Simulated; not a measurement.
We consider 1T (CdI2-type) CoBr₂, described by PBE (PAW).

Run with plane-wave cutoff 520 eV, spin-polarised with parallel moments, scalar-relativistic PAW data made under PBE.

Cell (measured lattice):

```
CELL_PARAMETERS angstrom
      3.69000     0.00000     0.00000
     -1.84500     3.19563     0.00000
      0.00000     0.00000     6.12000
ATOMIC_POSITIONS crystal
  Co 0.00000 0.00000 0.00000
  Br 0.33333 0.66667 0.22753
  Br 0.66667 0.33333 0.77247
```
Starting moments (μB, in the order of the record's atoms Co Br Br): 3.0 0.0 0.0.

### Question
Estimate the magnetic moment (largest site, within a sphere) that the calculation returns.

### Answer

- magnetic moment (largest site, within a sphere): 2.45 μB

Note: the magnetic order was assumed, not searched for or taken from measurement; cell and atoms aren't relaxed at this level (largest force 0.30 eV/Å).

Moments are spin moments.

The computed numbers hold no vibrational or temperature effects.

Computing time: around 70 core-seconds (rough).
